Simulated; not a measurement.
A structure of CaF2-ML on WTe2 (WTe2 trigonal-prismatic (1H), a metastable form; facing F atop Te, held by symmetry; CaF2-ML a predicted or substrate-bound sheet, here free; layers strained to one cell) off equilibrium:

```yaml
crystal:
  lattice:
    - [3.51016, 0.00000, 0.00000]
    - [-1.75508, 3.03989, 0.00000]
    - [0.00000, 0.00000, 26.62000]
  atoms:
    - { symbol: Te, position: [0.66667, 0.33333, 0.33809] }
    - { symbol: W, position: [0.33333, 0.66667, 0.40609] }
    - { symbol: Te, position: [0.66667, 0.33333, 0.47408] }
    - { symbol: F, position: [0.66667, 0.33333, 0.59053] }
    - { symbol: Ca, position: [0.00000, 0.00000, 0.62622] }
    - { symbol: F, position: [0.33333, 0.66667, 0.66191] }
```

All values below come from PBE+D3(BJ) (plane waves to 420 eV, PAW). Spin–orbit coupling is left out. Its k-point mesh 9×9×1, Fermi–Dirac width 0.01 eV. A dipole correction is on.

Task: What forces act on the atoms (eV/Å, in the order given)?

Result: 
```csv
atom,Fx,Fy,Fz
Te1,0.000,0.000,-0.200
W2,0.000,0.000,-0.044
Te3,0.000,0.000,-0.020
F4,0.000,0.000,-0.036
Ca5,0.000,0.000,-0.050
F6,0.000,0.000,0.350
```
